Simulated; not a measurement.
For ZrO2 (P4₂/nmc, No. 137; high-temperature phase), PBE (PAW) gives:

* **lattice constant a**: 3.621 Å
* **c axis length**: 5.284 Å
* **bulk modulus B0**: 156 GPa

Q: What does r²SCAN+rVV10 (plane waves, PAW) give for the same quantities?

A: 
- lattice constant a: 3.593 Å (drops by 0.8 %)
- lattice parameter c: 5.204 Å (drops by 1.5 %)
- bulk modulus: 189 GPa (rises by 21 %)

Changes are worked out from the printed values.

Unless a cell is named, each level is at its own relaxed cell (PBE 11.55, r²SCAN+rVV10 11.20 Å³/atom).

The program's density-functional and Hartree–Fock values are scalar-relativistic unless marked +SOC, with PAW data made under PBE.
